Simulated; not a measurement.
Base system: MoTe₂ in the 2H-MoS2 type structure (space group P6_3/mmc, No. 194; layered, stacked along the Cartesian z axis).

```
CELL_PARAMETERS angstrom
      3.49661     0.00000     0.00000
     -1.74831     3.02815     0.00000
      0.00000     0.00000    13.69583
ATOMIC_POSITIONS crystal
  Mo 0.33333 0.66667 0.75000
  Mo 0.66667 0.33333 0.25000
  Te 0.33333 0.66667 0.11732
  Te 0.66667 0.33333 0.61732
  Te 0.66667 0.33333 0.88268
  Te 0.33333 0.66667 0.38268
```

Cartesian axes are those of the cell as printed.

Calculations: PBE-D3(BJ), without spin-orbit coupling.

Strains are applied to the cell and any free atomic positions relax.

One change was made to it. Results:

```csv
quantity,base,after
"pressure (mean of the normal stresses, compression positive)",0.00 GPa,0.86 GPa
energy relative to the base (free energy F),0 meV/atom,+3.4 meV/atom
shortest interatomic distance,2.716 Å,2.703 Å
```

### Question
Which of these changes matches the shifts?
A) strain tensor (xx, yy, zz, yz, xz, xy) = (−1.35, −0.07, +0.17, +0.32, −0.11, −0.92) %
B) tensor shear ε_yz = −0.45 %
C) strain tensor (xx, yy, zz, yz, xz, xy) = (+0.70, −1.58, +0.75, −2.79, −0.73, +1.43) %

### Answer
A, strain tensor (xx, yy, zz, yz, xz, xy) = (−1.35, −0.07, +0.17, +0.32, −0.11, −0.92) %. For comparison, the energy relative to the base in the other runs: strain tensor (xx, yy, zz, yz, xz, xy) = (+0.70, −1.58, +0.75, −2.79, −0.73, +1.43) % gives +13 meV/atom; tensor shear ε_yz = −0.45 % gives +0.2 meV/atom.

Whether these cells are dynamically stable was not tested. The program warned that a D3 coordination switch lies within reach, so dispersion energies are less smooth here.
